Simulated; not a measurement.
What tensor shear ε_xy = +0.29 % does to GaP

Start from GaP in the zinc blende structure (space group F-43m, No. 216; a = 5.451 Å). Axes: x, y, z lie along the cube axes.

The change: tensor shear ε_xy = +0.29 % (engineering shear γ = 0.0058), atoms relaxed at fixed cell.

The values are results of an electronic-structure code, r2SCAN, PAW, cutoff 500 eV, without spin-orbit coupling, not measurements. Γ-centred 10×10×10 mesh, Fermi–Dirac width 0.05 eV.

| quantity | base | changed | shift |
|---|---|---|---|
| space group | F-43m (No. 216) | Imm2 (No. 44) | – |
| shortest interatomic distance | 2.360 Å | 2.358 Å | -0.002 Å |
| energy relative to the base (free energy F) | 0 meV/atom | +0.2 meV/atom | +0.2 meV/atom |
| pressure (mean of the normal stresses, compression positive) | 0.00 GPa | 0.00 GPa | 0.00 GPa |
| band gap | 1.85 eV | 1.83 eV | -0.015 eV |
| gap character | – | indirect, Γ → Γ–X (80 % along) | – |
| smallest direct gap | 2.36 eV | 2.34 eV | -0.02 eV |
| valence-band top at Γ (three highest levels, from the VBM) | 0.00, 0.00, 0.00 eV | 0.00, -0.02, -0.05 eV | – |
| valley order (the lowest conduction-band minima on the path, energy above the VBM, named in the base's zone) | a point along ⟨100⟩, about 1.0 Å⁻¹ from Γ 1.85 eV; L along ⟨111⟩ 2.04 eV; Γ 2.36 eV | a point along [001], about 0.9 Å⁻¹ from Γ 1.83 eV; a point along [010], about 0.9 Å⁻¹ from Γ 1.83 eV; L along [1-11] 1.99 eV; L along [11-1] 2.05 eV; Γ 2.34 eV | – |
| stress (xx, yy, zz, yz, xz, xy; compression positive) | – | (0.01, 0.01, 0.00, 0.00, 0.00, -0.42) GPa | – |

Final structure:

```
CELL_PARAMETERS angstrom
      0.00790     2.72566     2.72566
      2.72566     0.00790     2.72566
      2.73356     2.73356     0.00000
ATOMIC_POSITIONS crystal
  Ga 0.00039 0.00039 0.99961
  P  0.24961 0.24961 0.25039
```

The cells carry an imposed strain or load. Whether these cells are dynamically stable was not tested. Labels are those of the standard path for the cell's own space group. Band edges are read at discrete points along the path, which lie twice as far apart along Γ–X in the strained cell as in the base. The apparent move of the conduction-band minimum towards Γ is therefore not resolved, and the small shift of the indirect gap is only rough.
